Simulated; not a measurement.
**Amorphous hafnia (Hf32O64)**

A CHGNet melt-quench gave the starting glass, which DFT then relaxed. O atoms were pushed apart under 1.9 Å during the dynamics, to hinder bonds among them. The hot cell started wider than the set density and was brought back towards it in steps. It is the lowest in DFT energy of 4 quenches. It is a model cell: composition and starting density were chosen by hand, and all elements were melted together. No dispersion term was used.

Methods: PBE, scalar-relativistic without spin-orbit coupling; r2SCAN, scalar-relativistic without spin-orbit coupling. Geometry, pressure, stress and energy are those of the PBE run. Its sampling: a 2×2×2 Γ-centred mesh; Fermi-Dirac width 0.02 eV; no spin polarisation. Other functionals are single points at the zone centre (r2SCAN at 500 eV), free to take moments where seeds were set. At PBE the levels at the filled edge of the gap are localised (band-tail or defect states).

```yaml
number_of_atoms_in_the_cell: 96
Density (volume relaxed, without dispersion): 8.52 g/cm^3
volume_per_atom: 92.2 bohr^3
Pressure on a 2×2×2 Γ-centred mesh: 0.01 GPa
Largest force and stress component on that mesh (the relaxation ran on the zone centre alone): 0.04 eV/Å and 0.0 GPa
Energy relative to HfO2 (P2_1/c) (lowest mix at this level among the phases computed, not always the ambient ones): 0.179 eV/atom
Level gap on a 2×2×2 Γ-centred mesh (PBE): 3.97 eV
Level gap at the zone centre (PBE): 4.00 eV
Level gap at the zone centre (r2SCAN): 4.46 eV
```

Bonds are counted up to Hf-Hf 3.34 Å, Hf-O 2.68 Å, O-O 1.58 Å. Two cations that share two anions don't count as bonded, nor two that share one unless they lie closer than Hf-Hf 3.25 Å.

Mean coordination of Hf by anions: 6.06 (3 with 5, 24 with 6, 5 with 7)
Mean coordination of O: 3.03 (8 with 2, 46 with 3, 10 with 4)
Mean Hf-O bond: 2.130 Å (spread 0.123 Å, 194 counted)
Bond angle at Hf: mean 102.9°, spread 28.7°

Its density started from a set value of 8.50 g/cm³. The quench (nominally 240 K/ps over its main leg) was far faster than any real one, so the model tends to hold more defects than a real film. One small periodic cell is one sample of the glass; other quenches scatter about these values. Volume and shape were free in the relaxation.
